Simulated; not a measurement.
Take Lu in the hcp (Mg type) structure (space group P6_3/mmc, No. 194; a = 3.443 Å, c = 5.367 Å; relaxed with 0.1 eV smearing) as the base. Axes: x lies along a and z along c of the hexagonal cell.

The values are results of PBEsol (PAW, spin-orbit coupling left out), not measurements.

For the base:

- Pressure: 0.0 GPa

One thing is altered: biaxial strain −0.50 %, plane normal [001], relaxed out of plane (Cartesian); in-plane vectors clamped, the third vector and the atoms free.

### Question
Predict the new out-of-plane strain.

### Answer
The out-of-plane strain comes out as +0.25 %.

### Question
Estimate the effect on the pressure.

### Answer
The pressure (mean of the normal stresses, compression positive) goes from zero to 0.4 GPa.

No phonon test of stability was made.
